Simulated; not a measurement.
Worked calculations on one periodic cell of amorphous Si24O51Sb2: Si24O51Sb2, 77 atoms, volume 1174.0 Å³, made by a melt-quench on the CHGNet potential and relaxed with DFT. O atoms were pushed apart under 1.9 Å during the dynamics, to hinder bonds among them. It is a model cell: composition and starting density were chosen by hand, and all elements were melted together. Cycles of charging were run to anneal it. All values below come from PBE, scalar-relativistic without spin-orbit coupling (plane waves to 420 eV, PAW). Sampling: a 2×2×2 Γ-centred mesh; Fermi-Dirac width 0.02 eV; no spin polarisation. Its volume was held where the quench left it, its shape was free, and it stands at a mean pressure of 1.9 GPa with stress components up to 2.0 GPa; the relaxation ran on the zone centre alone. Its density went from a set 2.45 to 2.45 g/cm³. The cell is small and was quenched far faster than a real film, so it is one sample of the glass.

**Question.** Count formal charges (Si +4, O -2, Sb +3). What does the count lead one to expect at the Fermi level, and what does the calculation give?

**Answer.** 24 × (+4) + 51 × (-2) + 2 × (+3) = 0. The charges balance, so the anion-derived valence states can be full and a gap can open. On this mesh the highest filled and lowest empty level lie 4.33 eV apart, the PBE gap of this cell, with a localised state at one edge or both.

Four energies for an added electron at PBE on the zone centre alone (charged cells in a uniform background, spin-polarised): neutral at the neutral geometry -57238.180 eV; charged at the neutral geometry -57231.521 eV; charged and relaxed -57232.549 eV; neutral at the charged geometry -57236.549 eV.

**Question.** Find the two relaxation energies and their sum, the reorganisation energy.

**Answer.** On charging: -57231.521 − (-57232.549) = 1.028 eV. On discharging: -57236.549 − (-57238.180) = 1.631 eV. The sum is 2.659 eV. The carrier's level spreads over 4 of the 77 atoms' worth, so it counts as localised, most on one Sb atom with neighbours O 1.99 Å, O 2.02 Å, O 2.05 Å (neutral geometry). The values are uncorrected: the image energy of a point charge in this cell, 2.84 × 14.40 / (2 × 10.5) = 1.9 eV before screening, is screened by electrons alone at the fixed geometry and by ions too after relaxing, and the carrier can be spread before it relaxes, so the relaxation energy on charging can be off by up to that value times 1/ε∞, some tenths of an eV. The one on discharging compares two neutral cells and holds no image energy. PBE's self-interaction favours spread-out carriers, so a hybrid can localise more.

Four energies for a hole at PBE on the zone centre alone (charged cells in a uniform background, spin-polarised): neutral at the neutral geometry -57238.180 eV; charged at the neutral geometry -57240.043 eV; charged and relaxed -57240.257 eV; neutral at the charged geometry -57237.482 eV.

**Question.** Find the two relaxation energies and their sum, the reorganisation energy.

**Answer.** On charging: -57240.043 − (-57240.257) = 0.214 eV. On discharging: -57237.482 − (-57238.180) = 0.698 eV. The sum is 0.912 eV. The carrier's level spreads over 4 of the 77 atoms' worth, so it counts as localised, most on one O atom with neighbours Si 1.61 Å, Si 1.74 Å (neutral geometry). The values are uncorrected: the image energy of a point charge in this cell, 2.84 × 14.40 / (2 × 10.5) = 1.9 eV before screening, is screened by electrons alone at the fixed geometry and by ions too after relaxing, and the carrier can be spread before it relaxes, so the relaxation energy on charging can be off by up to that value times 1/ε∞, some tenths of an eV. The one on discharging compares two neutral cells and holds no image energy. PBE's self-interaction favours spread-out carriers, so a hybrid can localise more.
